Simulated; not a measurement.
We consider TeO2 (Pbca, No. 61), described by r²SCAN (plane waves, PAW).

Settings: plane-wave cutoff 560 eV, 6×6×4 k mesh (along the axes of the cell as run), Fermi–Dirac smearing 0.01 eV, scalar-relativistic PAW data made under PBE.

Energies at three volumes about the minimum:

| V (Å³/atom) | E − E_lowest (meV/atom) |
|---|---|
| 15.608 | 0.54 |
| 15.927 | 0.00 |
| 16.245 | 0.47 |

### Question
Fit a parabola by hand: where is the minimum, and what is the bulk modulus?

### Answer
Slopes: (0.00 − 0.54)/(15.927 − 15.608) = -1.693 and (0.47 − 0.00)/(16.245 − 15.927) = 1.478 meV/Å³. Curvature E″ = 2 × (1.478 − (-1.693))/(16.245 − 15.608) = 9.956 meV/Å⁶. From the middle of the first interval, the slope vanishes at V0 = 15.7675 − (-1.693)/9.956 = 15.938 Å³/atom. B = V0 E″ = 15.938 × 9.956 meV/Å³ × 0.1602 GPa per meV/Å³ = 25.4 GPa. The full Birch–Murnaghan fit to all volumes gives V0 = 15.925 Å³/atom and B0 = 25.1 GPa.

Shape and atoms are relaxed at each volume.

Note: the bulk modulus comes from volumes at which shape and atoms were relaxed.
